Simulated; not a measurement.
## By hand: formation energy of Al2O (anti-fluorite, Fm-3m) from the elements

Consider the formation energy of Al2O (anti-fluorite, Fm-3m) from the elements. Reaction: 2 Al (fcc) + 1/2 O2 (gas) → Al2O (anti-fluorite). The sign is products less reactants. The value is per atom of the solid.

Al2O (anti-fluorite, Fm-3m), 3 atoms in the cell; this is a structure built by hand that this text hasn't matched to a measured one; metallic (partly filled levels) with PBE. Conventional cell: a = b = c = 5.698 Å, α = β = γ = 90.00°.

Method: PAW, neutral cells at 0 K with nuclei at rest, on structures from PBE. The program runs with its default PAW set. Other levels take these structures. The lattices are those relaxed with PBE, so at other levels the solids can be strained, which adds to the spread. A dispersion term (D3(BJ), or D4 for r2SCAN) was computed beside these levels and is taken off wherever the name lacks it.

Total energies of the cells in eV, at zero smearing width. They compare only within one column; the weights balance every element.

| cell | atoms | weight | PBE | RPBE |
|---|---|---|---|---|
| Al2O (anti-fluorite) | 3 | +2 | -1639.63837 | -1647.20977 |
| Al (fcc) | 1 | −4 | -537.50370 | -540.44257 |
| O2 (gas) | 2 | −1 | -1129.93688 | -1133.88935 |

PBE: 2 × (-1639.63837) − 4 × (-537.50370) − (-1129.93688) = 0.675 eV; dividing by 6 atoms gives 0.11 eV/atom.

RPBE: 2 × (-1647.20977) − 4 × (-540.44257) − (-1133.88935) = 1.240 eV; dividing by 6 atoms gives 0.21 eV/atom.

What follows from the PBE value: A formula unit of Al2O has 3 atoms, so it forms with 0.1125 × 3 = 0.338 eV, or 32.6 kJ/mol at 96.485 kJ/mol per eV.
